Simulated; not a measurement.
Step 1 of the relaxation of Be on the C site + N on the C site + N on the C site + N on the C site in diamond, charge +1: positions (Å) and forces (eV/Å). Calculation: PBE, PAW (plane waves to 420 eV). 2×2×2 shifted k-points, no spin polarisation. The relaxation began from host sites, with small random moves.

```
64
Lattice="7.1431 0.0000 0.0000 0.0000 7.1431 0.0000 0.0000 0.0000 7.1431" Properties=species:S:1:pos:R:3:forces:R:3 pbc="T T T"
Be     0.0333    -0.0493    -0.0079   -0.1988    2.5585    1.2603
C     -0.0356     1.7554     1.7482    2.1894    1.8014    1.0789
N      0.9038     0.9519     0.8944    1.5973   -0.5311    0.9208
C      0.8970     2.6189     2.6824   -0.3501    2.3456   -0.7309
C      1.7803    -0.0587     1.7745    1.8101    3.3778    0.7146
C      1.7667     1.8427     0.0007    1.9105   -1.3286    1.5370
C      2.6961     0.8888     2.7359   -0.6217   -0.3000   -2.6895
C      2.7286     2.6824     0.9260   -2.8008    0.9250   -1.3982
C     -0.0448    -0.0247     3.6029    3.1749    2.0408   -2.2285
C      0.0380     1.7452     5.3800   -2.7579    1.9136   -0.6949
C      0.8651     0.9391     4.4381    0.2729   -3.2028    1.8648
C      0.8570     2.6438     6.2834    0.5568    1.9511   -0.9947
C      1.7348     0.0138     5.3858    2.3951   -0.1834   -1.4305
C      1.7893     1.7775     3.5716   -0.2377   -0.0726    0.1526
C      2.6879     0.9389     6.2129   -1.9033   -2.5545    2.0666
C      2.6710     2.6778     4.4597    0.0630    0.1861   -0.1947
C     -0.0486     3.5816    -0.0338    1.6876   -0.7076    2.7486
C      0.0435     5.3310     1.7539   -2.6260    1.0553    2.1776
C      0.8451     4.4616     0.9291    2.7874   -0.9424   -2.4595
C      0.9513     6.2618     2.6711   -2.9890   -1.1982    0.2769
C      1.7947     3.5730     1.7859   -0.2973   -0.4435    0.2366
C      1.7970     5.4163     0.0000   -0.2156   -3.2196   -0.4755
C      2.6819     4.4720     2.6751   -0.2888   -0.5233    0.2917
C      2.7228     6.2100     0.8872   -1.9313    2.2419   -0.3592
C     -0.0014     3.5638     3.5672   -0.1117    0.2052    0.1873
C     -0.0204     5.3228     5.3127    1.7666    0.4227    2.3661
C      0.9113     4.5213     4.4589   -0.6280   -2.9445   -0.0723
N      0.9049     6.2516     6.3090    3.1641   -1.8439   -4.9448
C      1.7843     3.5652     5.3511   -0.1812    0.7895    0.2133
C      1.7815     5.3502     3.5750    1.8637    1.2500   -0.4734
C      2.6942     4.5054     6.2092   -1.5036   -1.7770    1.7871
C      2.7373     6.2491     4.4520   -2.9767    0.2528    0.7260
C      3.5887    -0.0552    -0.0162   -0.7983    3.0698    0.2940
C      3.5660     1.7921     1.7827    0.8180   -0.6490    0.1591
C      4.4583     0.9187     0.8391    0.9462   -1.9601    1.6539
C      4.4706     2.6803     2.6724   -0.4905   -0.2423    0.2846
C      5.3913    -0.0005     1.8352   -0.3604   -0.0498   -2.5462
C      5.3551     1.8056    -0.0566   -0.8081   -1.1215    1.4548
C      6.2857     0.9407     2.6712   -2.2130   -3.2400    0.7961
C      6.1926     2.6917     0.9035    1.7322   -0.8131   -1.9645
C      3.5678    -0.0017     3.5636    1.1859    0.2230    1.0744
C      3.5631     1.7855     5.3544    0.2761    0.3714   -0.6039
C      4.5107     0.9245     4.4858   -1.2070   -1.5675   -1.2226
C      4.4059     2.6661     6.2456    2.4499    0.9142   -0.6571
C      5.3626    -0.0342     5.3083   -0.1470    0.9727    2.1435
C      5.3504     1.7813     3.5679    0.9559    1.5739   -0.0199
N      6.2873     0.8560     6.2797   -2.8961    2.9158   -3.6279
C      6.2110     2.7240     4.4672    1.7168   -1.9914    0.2123
C      3.5655     3.5661    -0.0039    0.2506    0.8789    0.4643
C      3.5743     5.3643     1.7808    0.5523   -0.9022    0.4887
C      4.4656     4.4733     0.8938    0.1406   -0.3427   -0.7997
C      4.4618     6.2586     2.6806    0.5688    0.3994    0.1924
C      5.3588     3.5637     1.7899   -0.7219    0.7934    0.1097
C      5.3332     5.3916    -0.0429    1.6282   -1.4047    2.5391
C      6.2495     4.4555     2.6778    0.7374    0.0310   -0.1033
C      6.3055     6.2270     0.8901   -4.3192   -1.5161    2.9987
C      3.5694     3.5645     3.5664    0.0857    0.3660    0.0443
C      3.5656     5.3633     5.3542    0.4658   -0.3635   -0.9173
C      4.4619     4.4606     4.4722    0.2670    0.1295   -0.2124
C      4.4097     6.2262     6.2451    2.8989    0.7627   -0.9161
C      5.3563     3.5641     5.3524   -0.7354    0.8066    0.5992
C      5.3498     5.3552     3.5760    0.3441   -0.5500   -0.3181
C      6.2962     4.4751     6.2872   -3.1806    0.3162   -2.7222
C      6.3047     6.2270     4.4742   -2.7624    0.6446   -0.3379
```

The cell's energy here lies 4.77 eV above the relaxed end, reached after 5 steps.
